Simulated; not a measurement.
Given:

Host crystal: rock-salt MgO, with a band gap (PBE, scalar-relativistic without spin-orbit coupling).

End structure of S on the 1x1 (100) surface of rock-salt MgO (cut with top plane Mg + O), one in a 1x1 cell, started at the site 'bridge Mg-O (span 2.1 Å)':

```yaml
crystal:
  lattice:
    - [3.00776, 0.00000, 0.00000]
    - [0.00000, 3.00776, 0.00000]
    - [0.00000, 0.00000, 25.50000]
  atoms:
    - { symbol: Mg, position: [0.50000, 0.50000, 0.37584] }
    - { symbol: O, position: [0.00000, 0.00000, 0.37390] }
    - { symbol: Mg, position: [0.00000, 0.00000, 0.45809] }
    - { symbol: O, position: [0.50000, 0.50000, 0.45846] }
    - { symbol: Mg, position: [0.49979, 0.49979, 0.54241] }
    - { symbol: O, position: [0.99980, 0.99980, 0.54134] }
    - { symbol: Mg, position: [0.99964, 0.99964, 0.62830] }
    - { symbol: O, position: [0.49972, 0.49972, 0.62401] }
    - { symbol: S, position: [0.99907, 0.99907, 0.73277] }
```

Model: 9-atom slab, 6.4 Å thick at the start under the adsorbate (thin: gaps and levels are the slab's own), 6x6x1 mesh, Fermi-Dirac 0.01 eV, dipole correction, 4 atoms held, the rest relaxed; symmetry of the start imposed; spin-polarised, no spin-orbit, no U, no dispersion correction. The slab shows no gap over 0.04 eV on its mesh. The starting moment vanished. At the end it is bonded to Mg. In PBE it is, or lies within 0.03 eV of, the lowest of the starts that converged.

A negative adsorption energy means that the adsorbate is more stable on the surface than in its reference.

**Question.** What is the computed adsorption energy against ⅛ S8(g) (PBE)?

**Answer.** 1.56 eV

**Question.** Give the work function of the top face at the level PBE.

**Answer.** 7.00 eV

**Question.** Give the change of the step from the bottom to the top vacuum level, against the clean slab at the level PBE.

**Answer.** 2.02 eV
